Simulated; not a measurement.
Worked calculations on one periodic cell of amorphous selenium (Se64): Se64, 64 atoms, volume 1891.3 Å³, made by a melt-quench on the CHGNet potential and relaxed with DFT. It is a model cell: composition and starting density were chosen by hand, and all elements were melted together. Method: PBE-D3(BJ), scalar-relativistic without spin-orbit coupling, PAW (unnamed code default set, large-core Se) (plane waves to 420 eV). Sampling: a 2×2×2 Γ-centred mesh; Fermi-Dirac width 0.05 eV; no spin polarisation. Its volume was relaxed, its shape was free, and it stands at a mean pressure of 0.0 GPa with stress components up to 0.1 GPa; the relaxation ran on one k-point at (1/4, 1/4, 1/4). Its density went from a set 4.43 to 4.44 g/cm³. The cell is small and was quenched far faster than a real film, so it is one sample of the glass.

Total energies at the same level (extrapolated to zero smearing): the glass cell -165016.919 eV at 0.0 GPa; trigonal Se, relaxed, -7735.6216 eV for 3 atoms.

Problem. How much energy would crystallisation to that phase release at 0 K?

Solution. Per atom: -165016.919/64 − (-7735.6216/3) = -2578.3894 − (-2578.5405) = +0.1511 eV. A formula unit has 1 atom, so this is 1 × 0.1511 = 0.151 eV, or 15 kJ/mol (1 eV = 96.485 kJ/mol). Read it as an upper bound for a slowly cooled glass; no measured value is set beside it.

Neighbours within Se-Se 2.66 Å count as bonded. Counted neighbours: Se: 2 with 1, 62 with 2.

Problem. Set the mean coordination against the 8 − N rule, and count mechanical constraints (r/2 for stretching, 2r − 3 for bending at each atom with r ≥ 2) against the 3 degrees of freedom.

Solution. The rule gives (64 × 2)/64 = 2.00; the cell has 126/64 = 1.97. Summing the constraints over the counted atoms gives 125.0/64 = 1.95 per atom, so by this count the network is floppy. The count takes every angle as intact, which overstates rigidity where angles are soft (at over-coordinated atoms).
